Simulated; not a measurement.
# YN (model structure, started from the GeS type, Fm-3m, No. 225, 8 atoms in the cell)

All values below come from PBEsol (PAW).

Numerical settings: plane-wave cutoff 520 eV, 4×10×10 k mesh (along the axes of the cell as run), Fermi–Dirac smearing 0.01 eV, scalar-relativistic PAW data made under PBE.

Cell (relaxed at this level):

```yaml
crystal:
  lattice:
    - [9.71243, 0.00000, 0.00000]
    - [0.00000, 3.43401, 0.00000]
    - [0.00000, 0.00000, 3.43407]
  atoms:
    - { symbol: Y, position: [0.12500, 0.25000, 0.25000] }
    - { symbol: Y, position: [0.37500, 0.75000, 0.75000] }
    - { symbol: Y, position: [0.87500, 0.75000, 0.75000] }
    - { symbol: Y, position: [0.62500, 0.25000, 0.25000] }
    - { symbol: N, position: [0.87500, 0.25000, 0.25000] }
    - { symbol: N, position: [0.62500, 0.75000, 0.75000] }
    - { symbol: N, position: [0.12500, 0.75000, 0.75000] }
    - { symbol: N, position: [0.37500, 0.25000, 0.25000] }
```

For YN (model structure, started from the GeS type, Fm-3m, No. 225, 8 atoms in the cell), the band gap is 0.08 eV.

Spin–orbit coupling is not included; it can close the smallest gap of 0.08 eV.

The computed numbers hold no vibrational or temperature effects.

A model structure was made by putting elements into a prototype or built by hand; here it ended with the formula and space group of a phase in our tables.
